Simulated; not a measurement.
# HfN: response to strain

The reference is HfN in the rock salt structure (space group Fm-3m, No. 225; a = 4.5479 Å). Axes: x, y, z lie along the cube axes.

Strains are applied to the cell and any free atomic positions relax.

The values are results of PBE (plane waves to 420 eV, PAW, without spin-orbit coupling), not measurements.

Candidates:
(a) uniaxial strain ε_xx = −0.76 %
(b) tensor shear ε_yz = +3.42 %
(c) uniaxial strain ε_zz = −1.49 %

Notes on the quantities. energy relative to the base: free energy F.

Q: Order them by energy relative to the base, lowest first.

A: (a) uniaxial strain ε_xx = −0.76 % (+1.2 meV/atom), (c) uniaxial strain ε_zz = −1.49 % (+4.8 meV/atom), (b) tensor shear ε_yz = +3.42 % (+20 meV/atom)

Without a gap, meshes like the base's 18×18×18 leave anisotropic stresses uncertain by several tenths of a GPa, and small strain energies with them. No phonon test of stability was made. The final runs are not spin-polarised. An odd electron count without spin: HfN.

The program is a first-principles code.
